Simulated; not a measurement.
Consider MgSe in the rock salt structure (space group Fm-3m, No. 225; a = 5.450 Å). Axes: x, y, z lie along the cube axes.

Level of theory: PBEsol (PAW, no SOC).

Strains are applied to the cell and any free atomic positions relax.

One change was made to it. Results:

```csv
quantity,base,after
energy relative to the base (free energy F),0 meV/atom,+3.0 meV/atom
electron mass,"0.49 mₑ along k, 0.23 mₑ across (at X)","0.47 mₑ along k, 0.24 mₑ across (at X)"
"pressure (mean of the normal stresses, compression positive)",0.00 GPa,-1.18 GPa
```

### Question
Which change produced these results?
A) uniaxial strain ε_zz = +3.00 %
B) uniaxial strain ε_zz = +2.00 %
C) uniaxial strain ε_zz = −1.50 %

### Answer
B, uniaxial strain ε_zz = +2.00 %. For comparison, the pressure in the other runs: uniaxial strain ε_zz = +3.00 % gives -1.69 GPa; uniaxial strain ε_zz = −1.50 % gives 1.04 GPa.

The levels and masses belong to the bands next to the band gap. Effective masses come from finite differences of ±0.01 Å⁻¹. Along k means along the line from Γ to the band edge. No phonon test of stability was made.
